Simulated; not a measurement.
zinc blende InSb, (111) cell, strained to InAs (held in plane at the lattice of InAs): strain -6.76 and -6.76 % in plane, +4.25 % along the normal after relaxing.

```
CELL_PARAMETERS angstrom
      4.37499     0.00000     0.00000
     -2.18749     3.78885     0.00000
      0.00000     0.00000    11.98182
ATOMIC_POSITIONS crystal
  In 0.00000 0.00000 0.00631
  Sb 0.00000 0.00000 0.24369
  In 0.33333 0.66667 0.33964
  Sb 0.33333 0.66667 0.57702
  In 0.66667 0.33333 0.67298
  Sb 0.66667 0.33333 0.91036
```

Methods: PBE (plane waves to 420 eV, PAW); PBE with spin-orbit coupling (plane waves to 420 eV, PAW); HSE06 (plane waves to 420 eV, PAW). Geometries and values that name no level are of the first. Values not marked SOC have no spin–orbit coupling. Its k-point mesh 9×9×3, Fermi–Dirac width 0.01 eV. HSE06 ran on meshes of its own (6×6×2); its edges and gaps are taken over the mesh and over extra points off it, mostly where PBE has its edges.

All levels ran on one geometry.

| level | mesh | gap (eV) | valence edge over the mean potential (eV) | conduction edge (eV) |
|---|---|---|---|---|
| PBE | 9×9×3 | closed, bands overlapping by 0.1 | – | – |
| HSE06 | 6×6×2 | under 0.05 | – | – |
| PBE+SOC | 9×9×3 | closed, bands overlapping by 0.3 | – | – |
